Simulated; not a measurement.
FeSi2 (model structure, from the AlB2 type, P6/mmm, No. 191), treated with PBE (plane waves, PAW).

Settings: plane-wave cutoff 500 eV, 12×12×8 k mesh (along the axes of the cell as run), Fermi–Dirac smearing 0.05 eV, spin-polarised with parallel moments, scalar-relativistic PAW data made under PBE.

Cell (relaxed at this level):

```yaml
crystal:
  lattice:
    - [4.27395, 0.00000, 0.00000]
    - [-2.13698, 3.70135, 0.00000]
    - [0.00000, 0.00000, 2.47081]
  atoms:
    - { symbol: Fe, position: [0.00000, 0.00000, 0.00000] }
    - { symbol: Si, position: [0.33333, 0.66667, 0.50000] }
    - { symbol: Si, position: [0.66667, 0.33333, 0.50000] }
```

Problem. Give the computed magnetic moment (largest site, within a sphere).

Solution. 
- magnetic moment (largest site, within a sphere): 2.32 μB

The run finds no gap.

Note: the magnetic order was assumed, not searched for or taken from measurement; the cell keeps the symmetry of its start, so it can be a saddle point.

Moments are spin moments.

Static lattice: no zero-point or thermal effects.

It cost about 70 core-seconds (a rough figure) of CPU time.

A model structure was made by putting elements into a prototype or built by hand; it is no filed structure, need not be a known phase, and can be a saddle point held by its symmetry.
